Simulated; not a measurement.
AlAs with two functionals, uniaxial stress, 3 GPa tension along z

Start from AlAs in the zinc blende structure (space group F-43m, No. 216; a = 5.7281 Å). Axes: x, y, z lie along the cube axes.

(Cell as relaxed with PBE.)

Levels (PAW, earlier PAW set): PBE (420 eV, no SOC); r2SCAN (500 eV, spin-orbit coupling left out).

Each level relaxes its own structure.

```
base                      PBE    r2SCAN
-------------------  --------  --------
volume per atom      23.49 Å³  22.86 Å³
lattice parameter a   5.728 Å   5.677 Å
band gap              1.50 eV   1.81 eV
```

Modification: uniaxial stress, 3 GPa tension along z, with the cell and atoms free to relax against it.

| quantity | PBE | r2SCAN |
|---|---|---|
| energy relative to the base (free energy F) | +8.2 meV/atom | ? |
| secant Young's modulus along z | 78 GPa | ? |
| band gap | 1.37 eV | ? |

Q: Predict the r2SCAN column.

A: 
- energy relative to the base (free energy F), r2SCAN: +7.1 meV/atom
- secant Young's modulus along z, r2SCAN: 87 GPa
- band gap, r2SCAN: 1.68 eV

PBE's energy relative to the base lies 1.0 meV/atom above r2SCAN's; PBE's secant Young's modulus along z lies 8.8 GPa below r2SCAN's; PBE's band gap lies 0.31 eV below r2SCAN's. Neither level is exact; r2SCAN is the comparison here, not a measurement.

Load acts through the strain it causes; cell and atoms are relaxed under it. Beyond what the load breaks, stability against distortions was not tested.
